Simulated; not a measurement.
(Ga,Zn)(P,S): GaZnPS

A 32-atom cell of (Ga,Zn)(P,S) started in the zinc blende structure, site fractions Ga 0.500, Zn 0.500, P 0.500, S 0.500, short-range order 0.00 among the nearest mixed sites of the first mixed sublattice (0 is random, a negative value favours unlike neighbours), space group P1 at the end.

The mixing enthalpy is taken against the end members in the zinc blende type, relaxed in the same cell and mesh.

Computed with PBE (plane waves to 420 eV, PAW). Spin–orbit coupling is left out; PBE gaps are too small against experiment. Its k-point mesh 3×3×3, Fermi–Dirac width 0.01 eV.

```
Item                                                                                               Value
----------------------------------------------------------  --------------------------------------------
volume per atom                                                                                 20.86 Å³
P–Zn bonds (within 1.22 times the sum of covalent radii)    2.341 Å on average, from 2.300 to 2.422 (17)
Ga–S bonds (within 1.22 times the sum of covalent radii)    2.426 Å on average, from 2.363 to 2.564 (17)
S–Zn bonds (within 1.22 times the sum of covalent radii)    2.447 Å on average, from 2.309 to 2.554 (15)
Ga–P bonds (within 1.22 times the sum of covalent radii)    2.335 Å on average, from 2.283 to 2.389 (15)
mixing enthalpy per site of the first mixed sublattice                                           209 meV
departure of the mean lattice parameter from Vegard's line                                        +0.5 %
PBE gap over the mesh and listed points off it                                                   0.75 eV
```

```yaml
crystal:
  lattice:
    - [-5.52812, 5.50628, 5.49764]
    - [5.51891, -5.50434, 5.48648]
    - [5.52458, 5.50078, -5.49570]
  atoms:
    - { symbol: Zn, position: [0.99553, 0.25264, 0.75923] }
    - { symbol: Ga, position: [0.00458, 0.50136, 0.49642] }
    - { symbol: Ga, position: [0.99829, 0.74367, 0.24087] }
    - { symbol: Zn, position: [0.25322, 0.01931, 0.76157] }
    - { symbol: Zn, position: [0.99798, 0.00415, 0.99947] }
    - { symbol: Ga, position: [0.24157, 0.24931, 0.48342] }
    - { symbol: Ga, position: [0.24611, 0.49556, 0.24900] }
    - { symbol: Ga, position: [0.51365, 0.76363, 0.76126] }
    - { symbol: Ga, position: [0.25645, 0.75417, 0.01961] }
    - { symbol: Zn, position: [0.50158, 0.00815, 0.49523] }
    - { symbol: Zn, position: [0.49113, 0.23821, 0.23866] }
    - { symbol: Ga, position: [0.76823, 0.49169, 0.75991] }
    - { symbol: Ga, position: [0.49387, 0.48747, 0.00914] }
    - { symbol: Zn, position: [0.75522, 0.75125, 0.50502] }
    - { symbol: Zn, position: [0.73168, 0.99221, 0.22976] }
    - { symbol: Zn, position: [0.74623, 0.24760, 0.99485] }
    - { symbol: P, position: [0.25091, 0.50026, 0.00170] }
    - { symbol: S, position: [0.25009, 0.74721, 0.74993] }
    - { symbol: S, position: [0.23748, 0.00182, 0.49576] }
    - { symbol: P, position: [0.50585, 0.25021, 0.00290] }
    - { symbol: P, position: [0.25312, 0.25262, 0.24728] }
    - { symbol: S, position: [0.49819, 0.49811, 0.74801] }
    - { symbol: S, position: [0.49895, 0.74699, 0.50250] }
    - { symbol: P, position: [0.75459, 0.00406, 0.99950] }
    - { symbol: P, position: [0.50068, 0.00100, 0.25152] }
    - { symbol: P, position: [0.74385, 0.24043, 0.74659] }
    - { symbol: S, position: [0.75962, 0.50173, 0.50682] }
    - { symbol: P, position: [0.00076, 0.75562, 0.99770] }
    - { symbol: S, position: [0.75214, 0.74778, 0.25035] }
    - { symbol: S, position: [0.99651, 0.99791, 0.74373] }
    - { symbol: S, position: [0.00203, 0.25307, 0.50206] }
    - { symbol: P, position: [0.99990, 0.50080, 0.25023] }
```
